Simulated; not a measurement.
The reference is SiC in the zinc blende structure (space group F-43m, No. 216; a = 4.3797 Å). Axes: x, y, z lie along the cube axes.

Level of theory: PBE, spin-orbit coupling left out, earlier PAW set.

For the base:

| Quantity | Value |
|---|---|
| Valence-band top at Γ | 0.00, 0.00, 0.00 eV |
| Electron mass | 0.68 mₑ along k, 0.23 mₑ across (at X) |

Modification: compressive biaxial strain of 0.68 % in the plane normal to [001], as in epitaxy on a mismatched substrate; the out-of-plane cell vector and the atoms relax.

Q: How does this affect the valence-band top at Γ, energy relative to the base, electron mass and out-of-plane strain?

A: The valence-band top at Γ (three highest levels, from the VBM) goes from 0.00, 0.00, 0.00 eV to 0.00, 0.00, -0.08 eV; the energy rises by 1.3 meV/atom; the electron mass changes from 0.68 mₑ along k, 0.23 mₑ across (at X) to 0.67 mₑ along k, 0.23 mₑ across (at X); the out-of-plane strain comes out as +0.45 %.

The levels and masses belong to the bands next to the band gap. Effective masses come from finite differences of ±0.01 Å⁻¹. Along k means along the line from Γ to the band edge. No phonon test of stability was made.
